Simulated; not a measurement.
Start from TaN in the rock salt structure (space group Fm-3m, No. 225; a = 4.376 Å).

Perturbation: every Ta is replaced by Ti; the structure is relaxed again.

Levels (PAW): PBEsol (420 eV, no spin-orbit coupling); r2SCAN (500 eV, spin-orbit coupling left out).

The geometry is relaxed with PBEsol.

| Property | Value |
|---|---|
| PBEsol pressure | 0.0 GPa |

Problem. How does going to r2SCAN change the pressure?

Solution. The pressure goes from zero to 6.3 GPa.

Single points use the geometry relaxed with PBEsol. Their cutoffs differ, which shifts pressures a little. Stability against distortions was not tested. All final runs are without spin polarisation. An odd electron count without spin: TiN. This is not the structure that TaN has at room temperature and ambient pressure.
